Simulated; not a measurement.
W on the N site in the NiAs-type model of WN (P6_3/mmc) (start: the N site; 96-site cell, 4×4×3 shifted sampling), charge 0. The perfect cell isn't quite at rest, so the formation energy may include some relaxation of the host itself. These are PBE, PAW (plane waves to 420 eV) values and carry that method's errors.

total energy of the defect cell: -526910.7971 eV
total energy of the perfect cell: -516920.6274 eV
μ(N) in N2 molecule in a box, atoms added −1: -384.0131 eV
μ(W) in bcc W, atoms added +1: -10384.8208 eV
Δμ(N), N-rich: 0.000 eV
Δμ(W), N-rich: -0.343 eV

Work out the formation energy.

E_f = E(defect) − E(perfect) − Σ n μ = -9990.170 − (-10001.150) = 10.98 eV.
